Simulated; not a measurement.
Results of r²SCAN+rVV10 (plane waves, PAW) for Ca(OH)2 (P-3m1, No. 164).

Numerical settings: plane-wave cutoff 560 eV, 12×12×8 k mesh (along the axes of the cell as run), Fermi–Dirac smearing 0.01 eV, scalar-relativistic PAW data made under PBE.

Properties against volume:

Shape and atoms are relaxed at each volume.

| V (Å³/atom) | P (GPa) | direct gap at Γ (eV) | c (Å) | a (Å) |
|---|---|---|---|---|
| 10.078 | 1.87 | 5.091 | 4.651 | 3.537 |
| 10.288 | 0.86 | 5.001 | 4.705 | 3.553 |
| 10.498 | 0.00 | 4.915 | 4.762 | 3.568 |
| 10.708 | -0.72 | 4.833 | 4.820 | 3.581 |
| 10.918 | -1.32 | 4.754 | 4.881 | 3.594 |

A straight line through the gaps at Γ against ln V gives a volume deformation potential dE_g(Γ)/d ln V of -4.2 eV: the gap at Γ widens under compression.

Note: the relaxation could not lower the start's symmetry, so the cell can be a saddle point above a distorted one; the bulk modulus comes from volumes at which shape and atoms were relaxed.
